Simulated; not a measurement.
W: uniaxial stress, 3 GPa compression along x

The reference is W in the fcc (Cu type) structure (space group Fm-3m, No. 225; a = 3.9988 Å; relaxed with 0.1 eV smearing). Axes: x, y, z lie along the cube axes.

Perturbation: uniaxial stress, 3 GPa compression along x; all other stress components relax to zero.

Method: PBEsol (PAW; 420 eV plane waves; without spin-orbit coupling). k-mesh 28×28×28 (Γ-centred); smearing 0.1 eV (Fermi–Dirac).

```tsv
quantity	base	changed	shift
volume per atom	15.99 Å³	15.64 Å³	-0.343 Å³
space group	Fm-3m (No. 225)	I4/mmm (No. 139)	–
energy relative to the base (free energy F)	0 meV/atom	-0.482 eV/atom	-0.482 eV/atom
band gap	zero	zero	–
strain response (xx, yy, zz)	–	(−21.66, +11.76, +11.76) %	–
```

Stability under load was not tested beyond the relaxation. All final runs are without spin polarisation. Under uniaxial stress, 3 GPa compression along x the fcc cell collapsed to bcc, slightly squeezed along x (cell edges 3.160, 3.160 and 3.133 Å), so the shifts are those of a change of structure, not an elastic response. The fcc reference is not the structure that W has at room temperature and ambient pressure; that is bcc.
